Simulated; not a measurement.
Consider TiC in the rock salt structure (space group Fm-3m, No. 225; a = 4.3330 Å; relaxed with 0.1 eV smearing). Axes: x, y, z lie along the cube axes.

(Cell as relaxed with PBE.)

Levels (PAW): PBE (420 eV, scalar-relativistic without spin-orbit coupling); r2SCAN (500 eV, scalar-relativistic without spin-orbit coupling).

Each level relaxes its own structure.

```tsv
base	PBE	r2SCAN
volume per atom	10.17 Å³	10.13 Å³
lattice parameter a	4.333 Å	4.328 Å
band gap	zero	zero
```

It is then changed as follows: uniaxial strain ε_xx = −4.88 %, all other strain components held at zero, atoms relaxed at fixed cell.

```tsv
quantity	PBE	r2SCAN
energy relative to the base (free energy F)	+46 meV/atom	(withheld)
pressure (mean of the normal stresses, compression positive)	15.2 GPa	(withheld)
```

### Question
Predict the r2SCAN column.

### Answer

- energy relative to the base (free energy F), r2SCAN: +48 meV/atom
- pressure (mean of the normal stresses, compression positive), r2SCAN: 15.9 GPa

PBE's energy relative to the base lies 1.5 meV/atom below r2SCAN's; PBE's pressure lies 0.7 GPa below r2SCAN's. Neither level is exact; r2SCAN is the comparison here, not a measurement.

Whether these cells are dynamically stable was not tested. All final runs are without spin polarisation.
